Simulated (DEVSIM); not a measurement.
System: W/ZrO2/SiO2/p-Si capacitor, at 300 K.

```csv
layer (left to right),material,thickness (nm),Na (cm⁻³)
1,ZrO2,21.0,-
2,SiO2,0.670,-
3,Si,1000,3e17
```

Metal gate on the left, work function 4.6 eV. Fixed charge at the semiconductor interface 2.46e12 cm⁻² (in units of +e); no interface traps.

Constants are typed, rounded textbook-type inputs, not results; the design itself was drawn at random and stands for no fabricated device. Values at 300 K.

| parameter | ZrO2 | SiO2 | Si |
|---|---|---|---|
| gap (eV) | 5.7 | 9 | 1.124 |
| affinity (eV) | 2.6 | 0.9 | 4.05 |
| permittivity | 25 | 3.9 | 11.7 |
| Nc (cm⁻³) | - | - | 2.86e19 |
| Nv (cm⁻³) | - | - | 3.1e19 |

Model (solved in DEVSIM): 1D Poisson equation in equilibrium, Boltzmann statistics, complete ionisation; no quantum confinement or tunnelling. Metal contacts follow the ideal Schottky-Mott rule: no Fermi-level pinning, no interface dipoles.

### Question
Tabulate band edges, carrier densities and field at 0.3 V on the gate.

### Answer
Energies count from the Fermi level of the right contact; mesh points crowd at the junctions.

```
x (μm)    Ec (eV)  Ev (eV)  n (cm⁻³)  p (cm⁻³)  field (V/cm)
--------  -------  -------  --------  --------  ------------
0.000       1.700   -4.000     < 1e2     < 1e2        -46000
0.001306    1.694   -4.006     < 1e2     < 1e2        -46000
0.004076    1.681   -4.019     < 1e2     < 1e2        -46000
0.009449    1.657   -4.043     < 1e2     < 1e2        -46000
0.01707     1.622   -4.078     < 1e2     < 1e2        -46000
0.01976     1.609   -4.091     < 1e2     < 1e2        -46000
0.02100     3.304   -5.697     < 1e2     < 1e2       -180000
0.02171     0.135   -0.989    1.5e17       760        280000
0.02322     0.177   -0.947    3.1e16      3800        270000
0.02640     0.262   -0.863    1.2e15    100000        260000
0.03378     0.439   -0.685    1.2e12     9.7e7        220000
0.05839     0.849   -0.275    160000    7.5e14        110000
0.1030      1.003   -0.121       400    2.9e17          1400
0.2000      1.004   -0.120       390    3.0e17           ≈ 0
0.5383      1.004   -0.120       390    3.0e17           ≈ 0
0.8003      1.004   -0.120       390    3.0e17           ≈ 0
0.9206      1.004   -0.120       390    3.0e17           ≈ 0
0.9774      1.004   -0.120       390    3.0e17           ≈ 0
1.007       1.004   -0.120       390    3.0e17           ≈ 0
1.016       1.004   -0.120       390    3.0e17           ≈ 0
1.020       1.004   -0.120       390    3.0e17           ≈ 0
1.022       1.004   -0.120       390    3.0e17           ≈ 0
```
